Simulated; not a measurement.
The parent structure is Bi in the A7 type structure (space group R-3m, No. 166).

```xyz
2
Lattice="2.2668 1.3088 3.8846 -2.2668 1.3088 3.8846 0.0000 -2.6175 3.8846" Properties=species:S:1:pos:R:3 pbc="T T T"
Bi     0.0000     0.0000     2.7643
Bi     0.0000     0.0000     8.8895
```

All numbers come from plane-wave PAW DFT at the PBE-D3(BJ) level (unnamed code 420 eV), no SOC, earlier PAW set.

For the base:

- Magnetic state = not spin-polarised
- Shortest interatomic distance = 3.091 Å

Perturbation: full substitution Bi → Co; the structure is relaxed again.

Problem. How does this affect the magnetic state?

Solution. The magnetic state becomes ferromagnetic (base: not spin-polarised).

Problem. What happens to the shortest interatomic distance?

Solution. The shortest interatomic distance shrinks by 0.626 Å to 2.465 Å.

Other magnetic orders, which the real material may have, were not ruled out. Whether these cells are dynamically stable was not tested. Co (to Fm-3m) changed shape or symmetry markedly on relaxing and may have left the parent's structure type. This is not the structure that Co has at room temperature and ambient pressure.
